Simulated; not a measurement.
A 64-atom cell of Na on the Pb site in rock-salt PbS, charge −1, off equilibrium (a step of a relaxation). Method: PBE, PAW (plane waves to 420 eV). 2×2×2 shifted k-points, no spin polarisation. The relaxation began from host sites, with small random moves.

```
64
Lattice="12.017 0.000 0.000 0.000 12.017 0.000 0.000 0.000 12.017" Properties=species:S:1:pos:R:3 pbc="T T T"
Na    -0.015     0.019    -0.006
Pb    -0.008     2.918     2.942
Pb     2.916    -0.007     2.941
Pb     2.904     2.947    -0.007
S     -0.012    -0.010     3.006
S     -0.013     3.022     0.006
S      3.031     0.007     0.000
S      3.006     3.014     3.013
Pb    -0.004     0.001     6.008
Pb     0.008     2.921     9.094
Pb     2.941     0.001     9.091
Pb     2.998     2.979     6.014
S      0.006    -0.014     8.994
S      0.005     3.011     5.995
S      3.005     0.000     6.005
S      3.025     3.010     9.002
Pb    -0.005     6.032     0.000
Pb     0.002     9.060     2.954
Pb     2.997     6.006     2.983
Pb     2.950     9.098    -0.003
S      0.002     6.015     3.020
S      0.006     9.009     0.009
S      3.013     6.004     0.002
S      3.012     8.994     3.015
Pb     0.000     6.001     6.014
Pb    -0.004     9.071     9.086
Pb     2.987     6.000     9.027
Pb     2.987     9.021     6.003
S      0.001     6.015     9.002
S     -0.005     9.000     5.997
S      3.007     6.010     6.010
S      3.014     9.002     8.997
Pb     6.013    -0.018     0.008
Pb     6.012     2.988     2.989
Pb     9.058    -0.001     2.935
Pb     9.065     2.959     0.000
S      6.011    -0.012     3.013
S      6.018     3.005    -0.008
S      9.018     0.009    -0.006
S      9.003     3.009     3.011
Pb     6.005    -0.002     6.007
Pb     6.000     2.983     9.024
Pb     9.100    -0.009     9.069
Pb     9.034     2.984     6.003
S      6.002     0.000     9.010
S      6.012     3.012     6.006
S      8.994    -0.004     6.002
S      8.997     3.014     9.008
Pb     6.005     5.999    -0.004
Pb     6.006     9.028     2.993
Pb     9.024     6.003     2.992
Pb     9.072     9.095    -0.013
S      6.006     6.001     3.009
S      6.006     8.997     0.002
S      9.000     5.990     0.003
S      9.006     8.994     3.011
Pb     6.011     6.007     6.005
Pb     6.014     9.018     9.033
Pb     9.024     6.009     9.025
Pb     9.024     9.019     6.003
S      6.013     6.005     9.005
S      6.000     9.008     6.012
S      9.010     6.006     6.013
S      9.003     9.000     8.993
```

**Question.** Which atoms (counted from 1) feel the largest forces, and how much energy is released by the end of this relaxation?

**Answer.** 
```tsv
atom	Fx	Fy	Fz	size (eV/Å)
Pb4	0.24	0.18	0.05	0.31
Pb11	0.21	-0.04	-0.21	0.30
Pb10	-0.05	0.21	-0.20	0.29
Pb43	-0.24	0.04	-0.15	0.29
Pb2	0.02	0.20	0.18	0.27
Pb26	0.04	-0.19	-0.17	0.26
Pb3	0.18	0.02	0.18	0.26
Pb20	0.13	-0.21	0.00	0.25
Pb36	-0.19	0.14	-0.03	0.24
Pb52	-0.13	-0.17	0.05	0.22
Pb18	-0.02	-0.16	0.15	0.22
Pb35	-0.13	-0.02	0.16	0.21
```
Relaxation lowers the energy by 0.096 eV.
